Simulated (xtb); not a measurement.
xtb 6.7.1, GFN2-xTB: Mn(Cl)(nacnac)(tmeda) (CC1=CC(C)=[N](C)->[Mn]2([Cl])([N]1C)<-[N](C)(C)CC[N]->2(C)C), charge 0, multiplicity 6, 48 atoms. The geometry is a generated start, not checked to be a minimum at this level.

```json
{
 "run_flags": "--grad",
 "method": "GFN2-xTB",
 "--acc": "1 (default)",
 "--etemp (K)": "300 (default)",
 "basis_functions": "117",
 "valence_electrons": "115"
}
```

Charge 0 and multiplicity 6 are set for this test and not shown to be the ground state. GFN-xTB has no spin term: --uhf 5 sets the occupations alone.

One run each on 1 thread. Values of broydamp tried: 0.02, 0.05, 0.1, 0.2, 0.4 (default), 0.6, 0.8, 1.

Q: Predict the course of the SCC iterations along this series.

A: Fewest SCC iterations, within one of each other: 0.2 with 19, 0.4 (default) with 18, 0.6 with 18, 0.8 with 19. The count rises to 49 at 0.02. All converge to one solution.

```
broydamp       SCC iterations            end
-------------  --------------  -------------
0.02                       49  same solution
0.05                       31  same solution
0.1                        22  same solution
0.2                        19  same solution
0.4 (default)              18  same solution
0.6                        18  same solution
0.8                        19  same solution
1                          22  same solution
```
